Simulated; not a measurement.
## AlP, response to strain

The reference is AlP in the zinc blende structure (space group F-43m, No. 216).

```yaml
crystal:
  lattice:
    - [0.00000, 2.75388, 2.75388]
    - [2.75388, 0.00000, 2.75388]
    - [2.75388, 2.75388, 0.00000]
  atoms:
    - { symbol: P, position: [0.25000, 0.25000, 0.25000] }
    - { symbol: Al, position: [0.00000, 0.00000, 0.00000] }
```

Cartesian axes are those of the cell as printed.

Strains are applied to the cell and any free atomic positions relax; under biaxial strain the out-of-plane vector relaxes too.

Method: PBE (PAW, no spin-orbit coupling).

| case | smallest direct gap | band gap | volume per atom | gap character | space group |
|---|---|---|---|---|---|
| base | 3.09 eV | 1.63 eV | 20.88 Å³ | – | F-43m (No. 216) |
| biaxial strain +1.86 %, plane normal [001], relaxed out of plane | 2.81 eV | 1.44 eV | 21.27 Å³ | indirect, Γ → M | I-4m2 (No. 119) |
| biaxial strain +0.78 %, plane normal [111], relaxed out of plane | ? | ? | ? | indirect, Γ → F | R3m (No. 160) |
| uniaxial strain ε_yy = +2.12 % | 2.87 eV | 1.60 eV | 21.33 Å³ | indirect, Γ → X | I-4m2 (No. 119) |
| uniaxial strain ε_zz = +0.81 % | 3.00 eV | 1.62 eV | 21.05 Å³ | indirect, Γ → X | I-4m2 (No. 119) |
| tensor shear ε_xz = −1.01 % | 2.98 eV | 1.53 eV | 20.88 Å³ | indirect, Γ → X | Imm2 (No. 44) |

Task: What belongs in the blanks?

Result: 
- biaxial strain +0.78 %, plane normal [111], relaxed out of plane, smallest direct gap: 2.92 eV
- biaxial strain +0.78 %, plane normal [111], relaxed out of plane, band gap: 1.59 eV
- biaxial strain +0.78 %, plane normal [111], relaxed out of plane, volume per atom: 21.13 Å³

No phonon test of stability was made. k-point labels follow each cell's own Brillouin zone.
